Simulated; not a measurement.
```yaml
crystal:
  lattice:
    - [3.84774, 0.00000, 0.00000]
    - [-1.92387, 3.33224, 0.00000]
    - [0.00000, 0.00000, 18.87673]
  atoms:
    - { symbol: Zn, position: [0.00000, 0.00000, 0.00004] }
    - { symbol: S, position: [0.00000, 0.00000, 0.12512] }
    - { symbol: Zn, position: [0.66667, 0.33333, 0.16680] }
    - { symbol: S, position: [0.66667, 0.33333, 0.29164] }
    - { symbol: Zn, position: [0.33333, 0.66667, 0.33327] }
    - { symbol: S, position: [0.33333, 0.66667, 0.45814] }
    - { symbol: Zn, position: [0.00000, 0.00000, 0.50004] }
    - { symbol: S, position: [0.00000, 0.00000, 0.62512] }
    - { symbol: Zn, position: [0.33333, 0.66667, 0.66680] }
    - { symbol: S, position: [0.33333, 0.66667, 0.79164] }
    - { symbol: Zn, position: [0.66667, 0.33333, 0.83327] }
    - { symbol: S, position: [0.66667, 0.33333, 0.95814] }
```

Methods: PBE (plane waves to 420 eV, PAW); HSE06 (plane waves to 420 eV, PAW). Geometries and values that name no level are of the first. Spin–orbit coupling is left out; PBE gaps are too small against experiment. Its k-point mesh 9×9×2, Fermi–Dirac width 0.01 eV. HSE06 ran on meshes of its own (6×6×1); its edges and gaps are taken over the mesh and over extra points off it, mostly where PBE has its edges.

Task: Which polytype is this, and how does it compare with the cubic form?

Result: ZnS 6H (hcchcc), stacking ACBABC, hexagonality 33 %, space group P6_3mc (a stacking that need not occur in nature); +0.9 meV/atom against 3C, layer spacing over a = 0.8177 (ideal 0.8165), PBE gap 2.04 eV, HSE06 gap 3.25 eV.
